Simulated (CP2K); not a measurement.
Input and output of a self-consistent single point for ZnSb₂ (P-4n2, 6 atoms in the cell) (CP2K).

Computed with PBEsol, GPW, DZVP-MOLOPT-SR-GTH basis, GTH-PBE potentials (GTH_POTENTIALS) in CP2K.

```xyz
6
Lattice="6.9768 0.0000 0.0000 0.0000 6.9768 0.0000 0.0000 0.0000 3.2940" Properties=species:S:1:pos:R:3 pbc="T T T"
Zn     3.4884     3.4884     1.6470
Zn     0.0000     0.0000     0.0000
Sb     5.9505     2.4620     0.8235
Sb     2.4620     1.0264     2.4705
Sb     1.0264     4.5148     0.8235
Sb     4.5148     5.9505     2.4705
```

Reference input (self-consistent single point, DFT PBEsol, GPW, DZVP-MOLOPT-SR-GTH basis, GTH-PBE potentials (GTH_POTENTIALS)): CUTOFF = 600 Ry; REL_CUTOFF = 50 Ry; SMEAR/METHOD = GAUSSIAN; SIGMA = 0.05 eV; KPOINTS/SCHEME = MACDONALD 4 4 7 0 0 0.07142857143; XC_FUNCTIONAL = PBE:PBESOL; Zn/BASIS_SET = DZVP-MOLOPT-SR-GTH; Zn/POTENTIAL = GTH-PBE-q12; Sb/BASIS_SET = DZVP-MOLOPT-SR-GTH; Sb/POTENTIAL = GTH-PBE-q5; METHOD = GPW; EPS_DEFAULT = 1e-10. This run's input differs from it in these lines:

```diff
@@ -35,3 +35,3 @@
         METHOD GAUSSIAN
-        SIGMA [eV] 0.05
+        SIGMA [eV] 0.3
       &END SMEAR
```

Log, with long lists cut:

```
 SCF WAVEFUNCTION OPTIMIZATION

  Step     Update method      Time    Convergence         Total energy    Change
     1 NoMix/Diag. 0.30E+00      -     1.30461889      -143.1289901567 -1.43E+02
     2 Broy./Diag. 0.30E+00      -     0.09099586      -143.7753256332 -6.46E-01
     3 Broy./Diag. 0.30E+00      -     0.03700221      -143.1334776907  6.42E-01
     4 Broy./Diag. 0.30E+00      -     0.02287311      -142.8608724746  2.73E-01
     5 Broy./Diag. 0.30E+00      -     0.00424831      -142.8364246860  2.44E-02
     6 Broy./Diag. 0.30E+00      -     0.00127743      -142.8398710985 -3.45E-03
   [... 3 lines left out ...]
    10 Broy./Diag. 0.30E+00      -     0.00000738      -142.8336430911 -4.67E-05
    11 Broy./Diag. 0.30E+00      -     0.00000073      -142.8336095967  3.35E-05
    12 Broy./Diag. 0.30E+00      -     0.00000043      -142.8336134746 -3.88E-06
    13 Broy./Diag. 0.30E+00      -     0.00000002      -142.8336149627 -1.49E-06
  *** SCF run converged in    13 steps ***

  Overlap energy of the core charge distribution:               0.00000000166309
  Self energy of the core charge distribution:               -207.11326486768084
  Core Hamiltonian energy:                                     60.38396037991780
  Hartree energy:                                              27.03598490502539
  Exchange-correlation energy:                                -23.13653788264025
  Smearing free energy correction:                             -0.00375749890169
  Fermi energy:                                                 0.17122483666739

  Total energy:                                              -142.83361496267767
  Total energy (extrapolated to sigma->0):                   -142.83173621322683

   [... lines left out ...]

 STRESS| Analytical stress tensor [bar]
 STRESS|                        x                   y                   z
 STRESS|      x       -3.07344612228E+04  -1.32390925470E-02  -8.01523186806E-03
 STRESS|      y       -1.32390925470E-02  -3.07344262971E+04   1.10675226496E-03
 STRESS|      z       -8.01523186806E-03   1.10675226496E-03  -2.24852254768E+04
 STRESS| 1/3 Trace                                            -2.79847043323E+04
```

The run converged in 13 iterations. Against the reference run the free energy drops by 9.0 meV/atom, the pressure hardly changes (-2.89 to -2.80 GPa) and the largest force goes from 0.096 to 0.069 eV/Å.

The starting cell comes from a database of computed structures (which also holds hypothetical and non-ambient phases and stackings), without a prior relaxation at this level. Its lattice was rescaled by a random factor within 2.5 % of one. Values carry the incompleteness of an atom-centred basis. The potentials were made for another functional than the one used. The run gives no clean gap (levels at the Fermi energy touch, overlap or are partly filled at this smearing), which alone does not show that the compound is a metal.

Cost on one core of a shared machine: roughly 70 s.
